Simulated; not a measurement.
System: AlO2 (Pnma, No. 62, 12 atoms in the cell; start mp-1182869). Method: PBE (PAW).

Numerical settings: plane-wave cutoff 520 eV, 4×12×8 k mesh (along the axes of the cell as run), Fermi–Dirac smearing 0.01 eV, spin-polarised start, scalar-relativistic PAW data made under PBE.

Cell (relaxed with PBEsol):

AlO$_{2}$ is taken in the orthorhombic space group Pnma (No. 62), Pearson symbol oP12. Cell: a = 9.2591 Å, b = 2.8828 Å, c = 4.7916 Å, α = β = γ = 90.00°. Al on 4c is surrounded by 4 O at 1.800–1.890 Å and 2 O at 2.090 Å. O1 on 4c has 1 Al at 1.890 Å and 2 Al at 2.090 Å (trigonal pyramidal). O2 on 4c sees 3 Al at 1.800–1.814 Å (trigonal planar). (Neighbours: up to the widest gap in distance over summed covalent radii, below 1.35, at either atom; cation-cation and far metal-metal contacts left out.)

**Question.** What does this level give for the band gap and smallest direct gap on the k points sampled?

**Answer.** 
band gap: 0.04 eV (indirect)
smallest direct gap on the k points sampled: 0.38 eV

Note: the run is ferromagnetic (4 μB per cell, about 0.8 μB on each O1), an order that was assumed, not searched for or taken from measurement, and another order can change the gap; cell and atoms aren't relaxed at this level (largest force component 0.22 eV/Å, pressure 4.1 GPa).

Static lattice: no zero-point or thermal effects.

The result took about 2.5 core-minutes (a rough figure).

A start named mp-… is a Materials Project structure, which need not be a measured phase.
